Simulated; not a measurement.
Step 1 of the relaxation of Co on the Ga site in beta Ga2O3, charge +1: positions (Å) and forces (eV/Å). Calculation: PBE, PAW (plane waves to 420 eV). 2×2×2 shifted k-points, spin-polarised from a moment of 5 μB. The relaxation began from the geometry relaxed at the charge before, with small random moves. Other starts of this defect can end lower.

```
120
Lattice="12.4550 0.0000 0.0019 0.0000 9.2503 0.0000 -2.7845 0.0000 11.4200" Properties=species:S:1:pos:R:3:forces:R:3 pbc="T T T"
Co     0.0555     0.0211     4.5314   -0.1038   -0.5553    0.1132
Ga     1.5735     1.5429     1.7736   -0.2726    0.4349   -0.2876
Ga     3.2970     0.0153     3.8739    0.6451   -0.0865    0.6564
Ga     4.8309     1.5456     1.1728    0.1931   -0.0265   -0.1593
Ga     6.2435     1.5400     4.5332   -0.1011    0.0309    0.1399
Ga     7.7672    -0.0021     1.7965   -0.1979    0.0659   -0.2650
Ga     9.5216     1.5626     3.8949   -0.6613   -0.3057    0.1273
Ga    11.0687    -0.0230     1.1610    0.0858    0.6004   -0.0906
O     -0.9570     1.5027     4.2310    0.0605   -0.1371    0.1589
O      1.8913     0.0062     0.6128    0.0096   -0.2055    0.2951
O      1.4034     0.0117     3.2128   -0.5551   -0.1888    0.4003
O      3.4579     1.5511     2.4821    0.0625   -0.1641    0.0690
O      2.9258     1.5659     5.1007   -0.0963   -0.3518   -0.4554
O      5.8235    -0.0027     1.4624   -0.0460    0.1166    0.0557
O      5.2402     0.0024     4.2380   -0.1101   -0.0091   -0.0345
O      8.1052     1.5441     0.6235    0.0305   -0.0129    0.0747
O      7.6050     1.5415     3.2252    0.2104   -0.0194   -0.0751
O      9.6957     0.0190     2.4582    0.0309   -0.1601    0.5746
O      9.1500     0.0012     5.1235    0.2060    0.1131   -1.0310
O     12.0711     1.5382     1.4961   -0.3030   -0.0790   -0.0345
Ga    -1.3926     0.0057    10.2454    0.0106   -0.1574   -0.1504
Ga     0.1493     1.5455     7.4917   -0.2343    0.3724    0.8638
Ga     1.9037     0.0047     9.6308    0.0810   -0.1356   -0.0270
Ga     3.4206     1.5444     6.8800    0.3356    0.0931    0.1558
Ga     4.8493     1.5424    10.2440   -0.0883   -0.0331    0.0967
Ga     6.3682     0.0020     7.5075   -0.0840    0.0416   -0.0380
Ga     8.1337     1.5446     9.6276   -0.1800    0.0421   -0.0641
Ga     9.6270     0.0045     6.8967    0.0929   -0.4182    0.0808
O     -2.3875     1.5480     9.9545    0.0348   -0.1102   -0.0256
O      0.4419    -0.0326     6.3503    0.1058    0.5643   -1.1735
O     -0.0139     0.0013     8.9385   -0.1318    0.0753   -0.2464
O      2.0629     1.5370     8.1935   -0.2155   -0.0426   -0.1399
O      1.5640     1.5404    10.7939   -0.0458    0.0850    0.0797
O      4.4222     0.0054     7.1770   -0.0140    0.0104   -0.0205
O      3.8461    -0.0017     9.9558    0.0105    0.1319   -0.0257
O      6.7179     1.5420     6.3296    0.0062    0.0096    0.0635
O      6.2065     1.5455     8.9358    0.1549   -0.0416   -0.0949
O      8.2890     0.0038     8.1928   -0.2403    0.0058    0.3369
O      7.7849     0.0046    10.8012    0.0295   -0.0414   -0.0744
O     10.6212     1.5294     7.1642    0.7982    0.2284    0.0151
Ga     0.0004     3.0796     4.5693    0.8703    0.6279   -0.5368
Ga     1.5390     4.6239     1.7954    0.0295   -0.1701   -0.1671
Ga     3.3014     3.0875     3.9115    0.0416    0.2289    0.1344
Ga     4.8231     4.6271     1.1672    0.0778   -0.0106    0.1012
Ga     6.2409     4.6297     4.5314   -0.0846   -0.0590    0.1446
Ga     7.7718     3.0861     1.7972   -0.2154   -0.0083   -0.1821
Ga     9.5398     4.6269     3.9171   -0.1867    0.1806    0.0249
Ga    11.0519     3.0865     1.1666    0.2156   -0.2135   -0.0873
O     -0.9732     4.6297     4.2441    0.1081    0.1449    0.0538
O      1.8861     3.0915     0.6203    0.0507   -0.0794   -0.1417
O      1.3963     3.0908     3.1897   -0.6333   -0.1658    0.7465
O      3.4580     4.6250     2.4816   -0.0115    0.0832    0.0509
O      2.9479     4.6318     5.0875   -0.0570   -0.0492   -0.1099
O      5.8267     3.0853     1.4682   -0.0619    0.0167    0.0153
O      5.2426     3.0823     4.2481   -0.0455    0.0049   -0.0499
O      8.1110     4.6248     0.6203    0.0697   -0.0045    0.2277
O      7.6112     4.6265     3.2282    0.1496   -0.0058   -0.0637
O      9.6914     3.0841     2.4846    0.1192   -0.0684    0.1863
O      9.1777     3.0837     5.0850    0.2442   -0.0922   -0.1404
O     12.0516     4.6237     1.4601   -0.0127    0.0836    0.0855
Ga    -1.3872     3.0816    10.2487    0.0970    0.2278   -0.0592
Ga     0.1381     4.6237     7.5002   -0.1149    0.2692    0.5875
Ga     1.9055     3.0899     9.6303   -0.0017    0.0519    0.0005
Ga     3.4213     4.6250     6.8799    0.1421    0.1602    0.0707
Ga     4.8479     4.6236    10.2537   -0.0765    0.1008   -0.1733
Ga     6.3620     3.0838     7.5046   -0.0058    0.0544   -0.0333
Ga     8.1266     4.6244     9.6203    0.0216    0.0654    0.0005
Ga     9.6468     3.0845     6.8858   -0.0909    0.2457    0.1377
O     -2.3849     4.6273     9.9576    0.0016   -0.1036   -0.0088
O      0.5002     3.1081     6.3571   -0.1286   -0.6082   -0.5574
O     -0.0181     3.0876     8.9296   -0.0355   -0.1179   -0.0228
O      2.0631     4.6323     8.1957   -0.0713   -0.0739    0.0239
O      1.5595     4.6307    10.8001   -0.0293   -0.0684   -0.1017
O      4.4226     3.0901     7.1756   -0.0144   -0.1328    0.0014
O      3.8497     3.0819     9.9492   -0.0691    0.0383   -0.0021
O      6.7135     4.6322     6.3332    0.0295   -0.0519   -0.0634
O      6.2086     4.6302     8.9358    0.0095   -0.0542   -0.0256
O      8.2847     3.0877     8.1927    0.0153   -0.0585    0.0494
O      7.7869     3.0832    10.7968    0.0003   -0.0431    0.0309
O     10.6485     4.6312     7.1815   -0.0278   -0.2133   -0.0953
Ga     0.0401     6.2009     4.5241    0.1215   -1.0808    0.7660
Ga     1.5546     7.6838     1.7998    0.1058    0.0270   -0.5494
Ga     3.3018     6.1695     3.9163    0.2855   -0.2515    0.1194
Ga     4.8244     7.7129     1.1733    0.2209   -0.1594   -0.2354
Ga     6.2420     7.7074     4.5401   -0.1480    0.0456    0.0271
Ga     7.7691     6.1646     1.7991   -0.1873   -0.0065   -0.1797
Ga     9.5169     7.7397     3.8935   -0.5617   -0.2088    0.2473
Ga    11.0514     6.1638     1.1719   -0.0386   -0.1717   -0.3095
O     -0.9683     7.7314     4.2809    0.1720    0.9552   -0.1592
O      1.8813     6.1664     0.6170    0.0379   -0.0041    0.2515
O      1.3862     6.1417     3.2400   -0.0262    0.4215   -0.2826
O      3.4670     7.7070     2.4864   -0.3301    0.0685    0.0628
O      2.9745     7.6954     5.0828   -0.2999    0.4037   -0.2912
O      5.8234     6.1655     1.4697   -0.0336    0.0822    0.0034
O      5.2381     6.1680     4.2397    0.0989    0.0355   -0.0167
O      8.1095     7.7066     0.6271    0.0421    0.0207   -0.0126
O      7.6033     7.7135     3.2202    0.1700    0.0419    0.0293
O      9.6876     6.1654     2.4834    0.1786    0.1763    0.1969
O      9.1851     6.1738     5.0885    0.1293    0.1708   -0.3644
O     12.0709     7.7023     1.4435    0.0544   -0.1388    0.3879
Ga    -1.3858     6.1638    10.2452    0.0821    0.0149   -0.1808
Ga     0.1348     7.7062     7.4868   -0.1505   -0.7139    1.1058
Ga     1.9086     6.1649     9.6299   -0.0690    0.0567   -0.0914
Ga     3.4281     7.7114     6.8732    0.1136   -0.0120    0.3025
Ga     4.8456     7.7151    10.2449    0.0145   -0.1115    0.0832
Ga     6.3699     6.1696     7.5078   -0.0712   -0.0464    0.0026
Ga     8.1236     7.7118     9.6279   -0.0142   -0.1279   -0.0459
Ga     9.6478     6.1710     6.8811   -0.1795   -0.3067    0.1672
O     -2.3867     7.7051     9.9542    0.0337    0.1638    0.0296
O      0.4684     6.1675     6.3653   -0.0009    0.1728   -0.9886
O     -0.0161     6.1704     8.9300   -0.0516    0.0047    0.0985
O      2.0629     7.7143     8.1988   -0.0798    0.1099   -0.2554
O      1.5662     7.7108    10.7924   -0.0572   -0.0028    0.1351
O      4.4232     6.1753     7.1729    0.0217   -0.1456    0.0218
O      3.8483     6.1735     9.9504    0.0502   -0.1234    0.0232
O      6.7113     7.7123     6.3354    0.0503   -0.0037   -0.0223
O      6.2094     7.7070     8.9304    0.0499    0.0871    0.0212
O      8.2881     6.1636     8.2009   -0.0009    0.0516   -0.0445
O      7.7794     6.1645    10.7951    0.0351    0.0797    0.1478
O     10.6248     7.6953     7.2020    0.4005    0.5535   -0.0968
```

The cell's energy here lies 0.55 eV above the relaxed end, reached after 7 steps.
